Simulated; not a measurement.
# KF, response to strain

Start from KF in the rock salt structure (space group Fm-3m, No. 225; a = 5.421 Å).

Strains are applied to the cell and any free atomic positions relax.

The values are results of Kohn–Sham DFT with the PBE functional, run with PAW and 420 eV plane waves, no SOC, not measurements.

Notes on the quantities. energy relative to the base: free energy F.

```tsv
change	band gap	energy relative to the base	electron mass	shortest interatomic distance
base	5.96 eV	0 meV/atom	0.55 mₑ (at Γ)	2.710 Å
isotropic strain −2.50 %	6.36 eV	+11 meV/atom	0.54 mₑ (at Γ)	2.643 Å
isotropic strain −2.00 %	6.28 eV	+7.0 meV/atom	0.54 mₑ (at Γ)	2.656 Å
isotropic strain −1.50 %	6.19 eV	+3.9 meV/atom	0.54 mₑ (at Γ)	2.670 Å
isotropic strain −1.00 %	6.11 eV	+1.7 meV/atom	0.55 mₑ (at Γ)	2.683 Å
isotropic strain +0.50 %	5.89 eV	+0.4 meV/atom	0.55 mₑ (at Γ)	2.724 Å
isotropic strain +1.00 %	5.81 eV	+1.6 meV/atom	0.55 mₑ (at Γ)	2.737 Å
isotropic strain +1.50 %	5.74 eV	+3.4 meV/atom	0.56 mₑ (at Γ)	2.751 Å
isotropic strain +2.50 %	5.61 eV	+9.2 meV/atom	0.56 mₑ (at Γ)	2.778 Å
isotropic strain +3.00 %	5.54 eV	+13 meV/atom	0.56 mₑ (at Γ)	2.792 Å
```

Effective masses come from finite differences of ±0.01 Å⁻¹. Whether these cells are dynamically stable was not tested.
